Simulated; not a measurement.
Start of a relaxation of TaSe2 on TaSe2 on TaSe2 on TaSe2 on TaSe2 (TaSe2 trigonal-prismatic (1H); facing atoms over hollows or bridges):

```
CELL_PARAMETERS angstrom
      3.43743     0.00000     0.00000
     -1.71871     2.97690     0.00000
      0.00000     0.00000    47.20000
ATOMIC_POSITIONS crystal
  Se 0.66667 0.33333 0.19068
  Ta 0.33333 0.66667 0.22627
  Se 0.66667 0.33333 0.26186
  Se 0.00000 0.00000 0.32754
  Ta 0.66667 0.33333 0.36314
  Se 0.00000 0.00000 0.39873
  Se 0.33333 0.66667 0.46441
  Ta 0.00000 0.00000 0.50000
  Se 0.33333 0.66667 0.53559
  Se 0.66667 0.33333 0.60127
  Ta 0.33333 0.66667 0.63686
  Se 0.66667 0.33333 0.67246
  Se 0.00000 0.00000 0.73814
  Ta 0.66667 0.33333 0.77373
  Se 0.00000 0.00000 0.80932
```

Method: PBE+D3(BJ) (plane waves to 420 eV, PAW). Spin–orbit coupling is left out; the runs are not spin-polarised. Its k-point mesh 12×12×1, Fermi–Dirac width 0.05 eV. A dipole correction is on.

Held fixed: the whole cell; free forces relaxed under 0.012 eV/Å.

What does it relax into, and how much energy is released?

The energy falls by 0.038 eV, and the end has space group P3m1, which the start had and the run cannot lower; the largest move of an atom within the cell is 0.375 Å (Ta2).

```
CELL_PARAMETERS angstrom
      3.43743     0.00000     0.00000
     -1.71871     2.97690     0.00000
      0.00000     0.00000    47.20000
ATOMIC_POSITIONS crystal
  Se 0.66667 0.33333 0.19844
  Ta 0.33333 0.66667 0.23421
  Se 0.66667 0.33333 0.26962
  Se 0.00000 0.00000 0.33161
  Ta 0.66667 0.33333 0.36721
  Se 0.00000 0.00000 0.40263
  Se 0.33333 0.66667 0.46446
  Ta 0.00000 0.00000 0.50003
  Se 0.33333 0.66667 0.53547
  Se 0.66667 0.33333 0.59733
  Ta 0.33333 0.66667 0.63287
  Se 0.66667 0.33333 0.66834
  Se 0.00000 0.00000 0.73041
  Ta 0.66667 0.33333 0.76585
  Se 0.00000 0.00000 0.80153
```
